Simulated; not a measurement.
Base system: PbTiO3 (space group P4mm, No. 99; a = 3.842 Å, c = 4.487 Å). Axes: x, y, z lie along a, b, c of the conventional cell.

All numbers come from DFT with r2SCAN, PAW potentials and a 500 eV plane-wave cutoff, without spin-orbit coupling.

Strains are applied to the cell and any free atomic positions relax; under stress the whole cell relaxes.

One change was made to it. Results:

```json
[
 {"quantity": "band gap", "base": "2.15 eV", "after": "2.10 eV"},
 {"quantity": "smallest direct gap", "base": "3.16 eV", "after": "3.18 eV"},
 {"quantity": "energy relative to the base (free energy F)", "base": "0 meV/atom", "after": "+14 meV/atom"}
]
```

Which of these changes matches the shifts?
A. isotropic strain −0.83 %
B. uniaxial stress, 8 GPa tension along x
C. strain tensor (xx, yy, zz, yz, xz, xy) = (−1.01, −1.26, −0.52, −0.96, +2.42, −1.33) %

C, strain tensor (xx, yy, zz, yz, xz, xy) = (−1.01, −1.26, −0.52, −0.96, +2.42, −1.33) %. For comparison, the energy relative to the base in the other runs: isotropic strain −0.83 % gives +2.8 meV/atom; uniaxial stress, 8 GPa tension along x gives +20 meV/atom.

Spin-orbit coupling, missing from the scalar runs, can matter with Pb. Stability under load was not tested beyond the relaxation. The final runs are not spin-polarised.
